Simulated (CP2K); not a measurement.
A self-consistent single point of BHBrN (Pnma, 48 atoms in the cell) with CP2K.

Method of the run: BLYP, GPW, DZVP-MOLOPT-SR-GTH basis, GTH-BLYP potentials (GTH_POTENTIALS) run with CP2K.

```
BHBrN
1.0
   13.78385     0.00000     0.00000
    0.00000    13.51340     0.00000
    0.00000     0.00000     3.96783
Br N B H
12 12 12 12
Direct
  0.82657   0.25000   0.79678
  0.67343   0.75000   0.29678
  0.32657   0.25000   0.70322
  0.17343   0.75000   0.20322
  0.13652   0.45898   0.16858
  0.36348   0.54102   0.66858
  0.63652   0.04102   0.33142
  0.86348   0.95898   0.83142
  0.86348   0.54102   0.83142
  0.63652   0.45898   0.33142
  0.36348   0.95898   0.66858
  0.13652   0.04102   0.16858
  0.98820   0.33820   0.46750
  0.51180   0.66180   0.96750
  0.48820   0.16180   0.03250
  0.01180   0.83820   0.53250
  0.01180   0.66180   0.53250
  0.48820   0.33820   0.03250
  0.51180   0.83820   0.96750
  0.98820   0.16180   0.46750
  0.11880   0.25000   0.20880
  0.38120   0.75000   0.70880
  0.61880   0.25000   0.29120
  0.88120   0.75000   0.79120
  0.94500   0.25000   0.55020
  0.55500   0.75000   0.05020
  0.44500   0.25000   0.94980
  0.05500   0.75000   0.44980
  0.07530   0.33930   0.29380
  0.42470   0.66070   0.79380
  0.57530   0.16070   0.20620
  0.92470   0.83930   0.70620
  0.92470   0.66070   0.70620
  0.57530   0.33930   0.20620
  0.42470   0.83930   0.79380
  0.07530   0.16070   0.29380
  0.95300   0.39000   0.50900
  0.54700   0.61000   0.00900
  0.45300   0.11000   0.99100
  0.04700   0.89000   0.49100
  0.04700   0.61000   0.49100
  0.45300   0.39000   0.99100
  0.54700   0.89000   0.00900
  0.95300   0.11000   0.50900
  0.17400   0.25000   0.11700
  0.32600   0.75000   0.61700
  0.67400   0.25000   0.38300
  0.82600   0.75000   0.88300
```

Reference input (self-consistent single point, DFT LDA (Pade form), GPW, DZVP-MOLOPT-SR-GTH basis, GTH-PADE potentials (GTH_POTENTIALS)): CUTOFF = 450 Ry; REL_CUTOFF = 40 Ry; SMEAR/METHOD = GAUSSIAN; SIGMA = 0.05 eV; KPOINTS/SCHEME = MONKHORST-PACK 1 1 4; GAMMA_CENTERED = T; XC_FUNCTIONAL = PADE; Br/BASIS_SET = DZVP-MOLOPT-SR-GTH-q7; Br/POTENTIAL = GTH-PADE-q7; N/BASIS_SET = DZVP-MOLOPT-SR-GTH-q5; N/POTENTIAL = GTH-PADE-q5; B/BASIS_SET = DZVP-MOLOPT-SR-GTH-q3. This run's input differs from it in these lines:

```diff
@@ -44,3 +44,3 @@
     &XC
-      &XC_FUNCTIONAL PADE
+      &XC_FUNCTIONAL BLYP
       &END XC_FUNCTIONAL
@@ -121,3 +121,3 @@
       BASIS_SET DZVP-MOLOPT-SR-GTH-q7
-      POTENTIAL GTH-PADE-q7
+      POTENTIAL GTH-BLYP-q7
     &END KIND
@@ -125,3 +125,3 @@
       BASIS_SET DZVP-MOLOPT-SR-GTH-q5
-      POTENTIAL GTH-PADE-q5
+      POTENTIAL GTH-BLYP-q5
     &END KIND
@@ -129,3 +129,3 @@
       BASIS_SET DZVP-MOLOPT-SR-GTH-q3
-      POTENTIAL GTH-PADE-q3
+      POTENTIAL GTH-BLYP-q3
     &END KIND
@@ -133,3 +133,3 @@
       BASIS_SET DZVP-MOLOPT-SR-GTH-q1
-      POTENTIAL GTH-PADE-q1
+      POTENTIAL GTH-BLYP-q1
     &END KIND
```

Output, abridged:

```
 SCF WAVEFUNCTION OPTIMIZATION

  Step     Update method      Time    Convergence         Total energy    Change
     1 NoMix/Diag. 0.30E+00      -     1.10206476      -320.8025265659 -3.21E+02
     2 Broy./Diag. 0.30E+00      -     0.21216650      -296.4425909410  2.44E+01
     3 Broy./Diag. 0.30E+00      -     0.20057212      -310.4132763435 -1.40E+01
     4 Broy./Diag. 0.30E+00      -     0.12618819      -318.9209429110 -8.51E+00
     5 Broy./Diag. 0.30E+00      -     0.02991301      -320.2450138456 -1.32E+00
     6 Broy./Diag. 0.30E+00      -     0.00558875      -320.8503301823 -6.05E-01
   [... lines left out ...]
    11 Broy./Diag. 0.30E+00      -     0.00014815      -321.1110948710 -3.56E-03
    12 Broy./Diag. 0.30E+00      -     0.00010642      -321.1117252155 -6.30E-04
    13 Broy./Diag. 0.30E+00      -     0.00012797      -321.1099106566  1.81E-03
    14 Broy./Diag. 0.30E+00      -     0.00001679      -321.1088360280  1.07E-03
    15 Broy./Diag. 0.30E+00      -     0.00002570      -321.1086202201  2.16E-04
    16 Broy./Diag. 0.30E+00      -     0.00000356      -321.1087157986 -9.56E-05
    17 Broy./Diag. 0.30E+00      -     0.00000350      -321.1088301438 -1.14E-04
    18 Broy./Diag. 0.30E+00      -     0.00000080      -321.1088514658 -2.13E-05
  *** SCF run converged in    18 steps ***

  Overlap energy of the core charge distribution:               0.00015217835205
  Self energy of the core charge distribution:               -719.68818160525518
  Core Hamiltonian energy:                                    200.60228994176208
  Hartree energy:                                             278.10635468141328
  Exchange-correlation energy:                                -80.12946666209449
  Smearing free energy correction:                              0.00000000000000
  Fermi energy:                                                 0.13870996770459

  Total energy:                                              -321.10885146582217
  Total energy (extrapolated to sigma->0):                   -321.10885146582217

                     Mulliken Population Analysis

   [... lines left out ...]

 STRESS| Analytical stress tensor [bar]
 STRESS|                        x                   y                   z
 STRESS|      x        2.24622521584E+05   1.75859192616E-05  -3.33836382118E-01
 STRESS|      y        1.75859192616E-05   2.49321019123E+05  -4.45358202778E-05
 STRESS|      z       -3.33836382118E-01  -4.45358202778E-05   7.68288630303E+04
 STRESS| 1/3 Trace                                             1.83590801246E+05
```

The run converged in 18 iterations. Against the reference run the pressure goes from 13.51 to 18.36 GPa, the largest force goes from 13.736 to 13.12 eV/Å and the gap on the mesh goes from 4.889 to 5.128 eV.

The starting cell comes from a database of published, mostly measured structures (it also holds non-ambient and calculated ones), without a prior relaxation at this level. Its lattice was rescaled by a random factor within 2.5 % of one. Values carry the incompleteness of an atom-centred basis. The N–H bonds are much too short, as is common for hydrogen positions from X-ray diffraction. This causes the largest forces, about 13 eV/Å, and much of the pressure of about 18 GPa, which therefore doesn't show how far the cell is from its equilibrium volume.

Cost on one core of a shared machine: roughly 2 min.
